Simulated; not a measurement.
Structures of equal composition on the (100) surface of rock-salt TaC: Sc on all Ta sites of the second plane; Sc on all Ta sites of the top plane. The slabs share one bottom face, and each structure is named by its start. These are constructed structures in small cells; real faces may alloy, dewet or reconstruct in larger ones, and not all known structures of the face are among them. Slabs of about 11 Å with all that they carry, Fermi-Dirac smearing of 0.1 eV. Bottom of the slabs: a bare face, its two planes held. Relaxed from the named starts with such symmetry as they have, on meshes of like density; energies extrapolated to zero smearing; no spin-orbit coupling, no U. Spin-polarised runs, if any, are marked in brackets, and their order is one that fits the cell; the others ran without spin.

Host crystal: rock-salt TaC, a metal or without a clear band gap (PBE).

All values below come from r2SCAN, at the PBE geometry (plane waves to 500 eV, PAW).

Task: Put the candidates in order of energy per 1x1 cell, lowest first, for r2SCAN, at the PBE geometry.

Result: Sc on all Ta sites of the second plane (0.000 eV), Sc on all Ta sites of the top plane (0.383 eV)
